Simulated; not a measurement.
# What pressure 4.2 GPa does to ScCl3

The parent structure is ScCl₃ (space group R-3, No. 148; a = 6.350 Å, c = 17.717 Å (hexagonal axes); layered, stacked along the Cartesian z axis).

Perturbation: cell and atoms relaxed at a pressure of 4.2 GPa.

Computed with PBE-D3(BJ) (plane waves to 420 eV, PAW, without spin-orbit coupling). Settings: 6×6×6 k-points, 0.05 eV Fermi–Dirac smearing.

The volume per atom drops by 3.88 Å³ to 21.90 Å³ and the density increases by 0.43 g/cm³, from 2.44 g/cm³ to 2.87 g/cm³. The lattice parameter a shrinks by 0.260 Å (6.350 Å → 6.090 Å) and the c/a ratio shrinks by 0.103 to 2.687. The shortest interatomic distance shrinks by 0.036 Å, from 2.489 Å to 2.453 Å and the enthalpy H = E + PV relative to the base's energy amounts to +0.61 eV/atom. The band gap drops by 0.45 eV to 3.22 eV (an upper bound: an edge found on the path is not a true extremum; the base alone).

Load acts through the strain it causes; cell and atoms are relaxed under it. No phonon test of stability was made. The final runs are not spin-polarised.

The program is a code for electronic structure.
